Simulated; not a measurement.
**Effective masses and thermopower of ZnS under load (space group Imm2)**

Given:

```
ZnS
1.0
   -0.02701     2.65078     2.71102
    2.65078    -0.02701     2.71102
    2.62376     2.62376     0.00000
Zn S
1 1
Direct
  0.99809   0.99809   0.00191
  0.25191   0.25191   0.24809
```

Computed with PBEsol with spin-orbit coupling, rigid bands (plane waves, PAW). Condition of this run: uniaxial stress along [110] of 2 GPa (compression positive) (the target of the relaxation). Cell: cell and atoms relaxed with PBEsol, then loaded as said.

- band gap = 2.02 eV
- electron conductivity mass (300 K, dilute) = 0.181 mₑ
- hole conductivity mass (300 K, dilute), from the diagonal elements of the conductivity tensor along the cube axes = 0.49 (x), 0.49 (y), 0.80 (z) mₑ; these are not the principal masses in the xy plane: the xy element is nearly as large as xx, so holes are much lighter along [110] and much heavier along [1-10]
- effective density of states N_c (300 K) = 1.9e18 cm⁻³
- effective density of states N_v (300 K) = 2.0e19 cm⁻³
- density-of-states mass, electrons = 0.178 mₑ
- density-of-states mass, holes = 0.85 mₑ
- Seebeck coefficient, n-type 1e19 cm⁻³, 300 K = -105 μV/K
- Seebeck coefficient, p-type 1e19 cm⁻³, 300 K = 302 μV/K

Rigid bands; masses and Seebeck coefficients take one relaxation time τ for all states and one kind of carrier; polarons and phonon drag are left out.
